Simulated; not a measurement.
# A 2x2 cell of the unreconstructed (001) (indexed on the two-atom tetragonal cell) surface of TiAl (top plane Al), relaxed from a rattled start

Method: PBE (plane waves to 420 eV, PAW).

Slab: 20 atoms, 8.0 Å thick at the start (thin: gaps and levels are the slab's own); k 5x5x1, smearing 0.1 eV, dipole-corrected; 8 atoms held, the rest relaxed; no symmetry held; no spin, no spin-orbit, no U.

work function of the top face: 4.14 eV
energy gained against the symmetric clean supercell: 0.000 eV
cost: around 4 core-minutes (rough)
